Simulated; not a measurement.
**A computed series for AlSb: response to strain**

The parent structure is AlSb in the zinc blende structure (space group F-43m, No. 216; a = 6.177 Å). Axes: x, y, z lie along the cube axes.

Strains are applied to the cell and any free atomic positions relax; under biaxial strain the out-of-plane vector relaxes too.

Levels (PAW): r2SCAN (500 eV, spin-orbit coupling left out); HSE06 (420 eV, without spin-orbit coupling).

Band gaps by level, all at the geometries relaxed with r2SCAN:

```csv
case,r2SCAN,HSE06
base,1.51 eV,1.78 eV
"biaxial strain +0.66 %, plane normal [001], relaxed out of plane",1.41 eV,1.68 eV
"biaxial strain −1.59 %, plane normal [110], relaxed out of plane",1.24 eV,[?]
"biaxial strain +0.63 %, plane normal [111], relaxed out of plane",1.46 eV,[?]
```

Task: Some entries are withheld; estimate them.

Result: 
- biaxial strain −1.59 %, plane normal [110], relaxed out of plane, HSE06: 1.52 eV
- biaxial strain +0.63 %, plane normal [111], relaxed out of plane, HSE06: 1.73 eV

Single points use the geometry relaxed with r2SCAN. The hybrid gap comes from the SCF mesh plus the semilocal run's edge points and a few special points and is an upper bound. Spin-orbit coupling, missing from the scalar runs, can matter with Sb. Stability against distortions was not tested.
